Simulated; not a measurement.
## Response to strain in TlPt

The parent structure is TlPt (space group P6/mmm, No. 191).

```yaml
crystal:
  lattice:
    - [6.63844, 0.00000, 0.00000]
    - [-3.31922, 5.74906, 0.00000]
    - [0.00000, 0.00000, 3.94099]
  atoms:
    - { symbol: Tl, position: [0.50000, 0.00000, 0.00000] }
    - { symbol: Tl, position: [0.50000, 0.50000, 0.00000] }
    - { symbol: Tl, position: [0.00000, 0.50000, 0.00000] }
    - { symbol: Pt, position: [0.00000, 0.00000, 0.00000] }
    - { symbol: Pt, position: [0.33333, 0.66667, 0.50000] }
    - { symbol: Pt, position: [0.66667, 0.33333, 0.50000] }
```

Cartesian axes are those of the cell as printed.

Strains are applied to the cell and any free atomic positions relax; under biaxial strain the out-of-plane vector relaxes too; under stress the whole cell relaxes.

All numbers come from PBE (PAW; 420 eV plane waves; no SOC).

```json
[
 {"case": "base", "space group": "P6/mmm (No. 191)", "shortest interatomic distance": "2.749 Å"},
 {"case": "biaxial strain −1.17 %, plane normal [001], relaxed out of plane", "space group": "P6/mmm (No. 191)", "shortest interatomic distance": "2.753 Å"},
 {"case": "isotropic strain +4.91 %", "space group": "P6/mmm (No. 191)", "shortest interatomic distance": "2.884 Å"},
 {"case": "uniaxial stress, 8 GPa compression along x", "space group": "Cmmm (No. 65)", "shortest interatomic distance": "2.741 Å"}
]
```

Without a gap, meshes like the base's 8×8×12 leave anisotropic stresses uncertain by several tenths of a GPa, and small strain energies with them. Stability under load was not tested beyond the relaxation. All final runs are without spin polarisation. Under uniaxial stress, 8 GPa compression along x the cell changed shape so far that it is another structure.
